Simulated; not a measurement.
```yaml
crystal:
  lattice:
    - [3.89342, 0.00060, 0.11931]
    - [0.00328, 3.89179, -0.13859]
    - [2.93844, -2.73475, 30.73241]
  atoms:
    - { symbol: Ga, position: [0.96414, 0.13414, 0.16096] }
    - { symbol: Ga, position: [0.55442, 0.54580, 0.07084] }
    - { symbol: Ga, position: [0.78373, 0.31371, 0.34146] }
    - { symbol: Ga, position: [0.37397, 0.72379, 0.25121] }
    - { symbol: Ga, position: [0.19364, 0.90477, 0.43161] }
    - { symbol: P, position: [0.00930, 0.59009, 0.11601] }
    - { symbol: P, position: [0.60226, 0.99910, 0.02332] }
    - { symbol: P, position: [0.82901, 0.76909, 0.29631] }
    - { symbol: P, position: [0.41913, 0.17936, 0.20611] }
    - { symbol: P, position: [0.64632, 0.95447, 0.47912] }
    - { symbol: P, position: [0.23895, 0.35972, 0.38641] }
    - { symbol: Ce, position: [0.50676, 0.09869, 0.61877] }
    - { symbol: Ce, position: [0.09316, 0.51204, 0.53200] }
    - { symbol: Ce, position: [0.33057, 0.27505, 0.79548] }
    - { symbol: Ce, position: [0.91877, 0.68735, 0.70707] }
    - { symbol: Ce, position: [0.15579, 0.44680, 0.97059] }
    - { symbol: Ce, position: [0.74234, 0.86180, 0.88378] }
    - { symbol: O, position: [0.05537, 0.04922, 0.57005] }
    - { symbol: O, position: [0.55439, 0.55020, 0.57103] }
    - { symbol: O, position: [0.87466, 0.23125, 0.75128] }
    - { symbol: O, position: [0.37469, 0.73142, 0.75129] }
    - { symbol: O, position: [0.46440, 0.64151, 0.66135] }
    - { symbol: O, position: [0.96488, 0.14126, 0.66092] }
    - { symbol: O, position: [0.69361, 0.40965, 0.93249] }
    - { symbol: O, position: [0.19463, 0.90868, 0.93148] }
    - { symbol: O, position: [0.28481, 0.82016, 0.84121] }
    - { symbol: O, position: [0.78443, 0.32076, 0.84162] }
```

The first 11 atoms are the substrate (GaP-zb), the rest the film (CeO2).

Computed with PBE (plane waves to 420 eV, PAW). No spin–orbit coupling; PBE gaps are too small against experiment; cerium has no Hubbard term. Its k-point mesh 6×6×1, Fermi–Dirac width 0.05 eV.

Question: Describe the structure and bonding at the interfaces, and say whether the stack has a gap at this level.

Answer: A periodic stack without vacuum, ceria (0 0 1) on zinc-blende GaP (0 0 1) (film strained to the substrate, started from cuts of the bulks and a machine-learned relaxation; metallic at this level, with no gap by band count; slabs Ga5P6 and Ce6O10, which can lie off the formulas): substrate slab Ga5P6, film Ce6O10, surface cells [[1, 0], [1, 1]] and [[1, 0], [1, 1]], film strained by +0.8 and +0.8 %, outermost planes P/P and Ce/Ce as cut, which need not be the usual terminations and can put a slab off its formula.
| Quantity | Result |
|---|---|
| interface area | 15.2 Å² |
| period | 30.51 Å |
| heights between the nearest atoms of the two slabs at the two interfaces | 1.61 and 1.61 Å |
| Ce–P contacts across the interfaces within 1.22 times the sum of covalent radii | 8, mean 3.19 Å |
| Ce–Ga contacts across the interfaces within 1.22 times the sum of covalent radii | 4, mean 3.63 Å |
| spin-polarised check at this geometry | keeps a moment, energy -0.01 eV |
